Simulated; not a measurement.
## Hypothetical I4/mmm MgB2: tensor shear ε_xy = +1.70 %

Start from MgB₂ (space group I4/mmm, No. 139; a = 2.664 Å, c = 8.354 Å; a hypothetical phase, not in the database extracts checked; relaxed with 0.1 eV smearing). Axes: x, y, z lie along a, b, c of the conventional cell.

The change: a pure shear with ε_xy = ε_yx = 0.0170, atoms relaxed at fixed cell.

All numbers come from PBEsol (PAW, no spin-orbit coupling). k-mesh 30×30×30 (Γ-centred); smearing 0.1 eV (Fermi–Dirac).

The volume per atom is still 9.88 Å³ and the space group goes from I4/mmm (No. 139) to Fmmm (No. 69). The shortest interatomic distance drops by 0.032 Å, from 1.964 Å to 1.932 Å and the energy falls by 6.0 meV/atom. The pressure (mean of the normal stresses, compression positive) stays essentially unchanged (0.0 GPa before, 0.1 GPa after) and the band gap stays zero. The stress (xx, yy, zz, yz, xz, xy; compression positive) is (0.1, 0.1, 0.1, 0.0, 0.0, 5.7) GPa.

The cells carry an imposed strain or load. No phonon test of stability was made. The final runs are not spin-polarised. Under tensor shear ε_xy = +1.70 % the cell ends below the base's energy or with stress of the wrong sign: the atoms slid into a distortion or the cell is elastically unstable, so the base is not a stable minimum at this level.
